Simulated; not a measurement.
Consider this model of molten In9Ga9Zn9O38Sn. The frame is taken from the liquid, at a set temperature of 2300 K (mean kinetic temperature of the stretch 2325 K), run with the CHGNet potential and a short-range wall. O atoms were pushed apart under 1.9 Å during the dynamics, to hinder bonds among them. The volume is set by the preparation, not predicted. It is a model cell: composition and starting density were chosen by hand, and all elements were melted together. Levels lie close to the Fermi energy in this frame, and no moments were tried. The stretch lasted under a few ps.

```
CELL_PARAMETERS angstrom
      9.42045     0.00000     0.00000
      0.00000     9.42045     0.00000
      0.00000     0.00000     9.42045
ATOMIC_POSITIONS crystal
  In 0.51336 0.12626 0.65676
  In 0.16841 0.54605 0.61845
  In 0.76425 0.86690 0.46065
  In 0.40882 0.82832 0.66419
  In 0.11819 0.84098 0.37578
  In 0.93399 0.56976 0.26871
  In 0.86122 0.66483 0.83889
  In 0.17822 0.10224 0.53721
  In 0.78896 0.79783 0.08651
  Ga 0.22633 0.06958 0.92059
  Ga 0.75808 0.18472 0.29511
  Ga 0.49688 0.59984 0.91590
  Ga 0.18821 0.77050 0.03046
  Ga 0.03415 0.06485 0.10338
  Ga 0.15332 0.35524 0.30481
  Ga 0.82201 0.18607 0.62131
  Ga 0.52595 0.30207 0.10623
  Ga 0.94314 0.35591 0.05814
  Zn 0.43077 0.54608 0.56748
  Zn 0.05061 0.30757 0.77173
  Zn 0.70153 0.38706 0.83397
  Zn 0.18924 0.49065 0.96967
  Zn 0.03978 0.91561 0.74477
  Zn 0.40286 0.04487 0.20044
  Zn 0.78709 0.51608 0.53830
  Zn 0.43270 0.66814 0.26585
  Zn 0.54746 0.97855 0.98062
  O  0.11641 0.50074 0.14924
  O  0.93076 0.36724 0.61116
  O  0.77327 0.68961 0.35493
  O  0.83033 0.09625 0.44621
  O  0.21414 0.43040 0.78873
  O  0.64138 0.38142 0.28607
  O  0.51708 0.34486 0.58866
  O  0.36970 0.64957 0.07521
  O  0.83681 0.58963 0.05906
  O  0.00749 0.10902 0.67958
  O  0.02479 0.67195 0.45455
  O  0.34991 0.31351 0.21895
  O  0.18278 0.14829 0.33254
  O  0.23890 0.44124 0.43976
  O  0.65762 0.76628 0.92160
  O  0.85296 0.18657 0.09112
  O  0.58668 0.14883 0.17397
  O  0.19929 0.89163 0.62202
  O  0.05090 0.95881 0.94443
  O  0.31819 0.17775 0.74468
  O  0.34152 0.71852 0.47959
  O  0.08318 0.70098 0.87940
  O  0.37932 0.90465 0.90172
  O  0.55682 0.41185 0.96594
  O  0.39931 0.62044 0.76490
  O  0.52354 0.55461 0.40257
  O  0.88615 0.80490 0.64243
  O  0.45392 0.14113 0.45088
  O  0.22578 0.88279 0.19345
  O  0.91836 0.42550 0.87913
  O  0.93888 0.92115 0.24101
  O  0.39506 0.13565 0.01253
  O  0.72538 0.18601 0.77793
  O  0.94600 0.35438 0.29723
  O  0.69285 0.54967 0.72395
  O  0.65270 0.91094 0.27625
  O  0.09320 0.22484 0.01304
  O  0.59034 0.91565 0.58815
  Sn 0.47455 0.34788 0.38027
```

Computed with PBE, scalar-relativistic without spin-orbit coupling (plane waves to 420 eV, PAW). Sampling: the zone centre alone; Fermi-Dirac width 0.1 eV; no spin polarisation. One k-point is coarse where levels lie close to the Fermi energy, as here: forces can move by some tenths of an eV/Å on a denser mesh.

Q: What static pressure (without the ions' kinetic part) does the frame have on this sampling and cutoff?

A: 9.01 GPa

Q: Which atoms bear the largest forces, and how large is the r.m.s. force component?

A: Sn66 (6.31 eV/Å along [-0.63, -0.43, 0.65]), O33 (6.20 eV/Å along [0.86, -0.20, -0.47]), In9 (5.77 eV/Å along [-0.11, 0.48, 0.87]), Ga14 (5.56 eV/Å along [-0.69, 0.00, 0.73]), O44 (5.45 eV/Å along [0.51, -0.77, 0.37]), Ga10 (4.91 eV/Å along [0.78, 0.38, -0.49]), Ga15 (3.84 eV/Å along [-0.22, -0.65, -0.72]), Ga11 (3.70 eV/Å along [-0.03, 0.29, -0.96]). The r.m.s. component is 1.56 eV/Å.
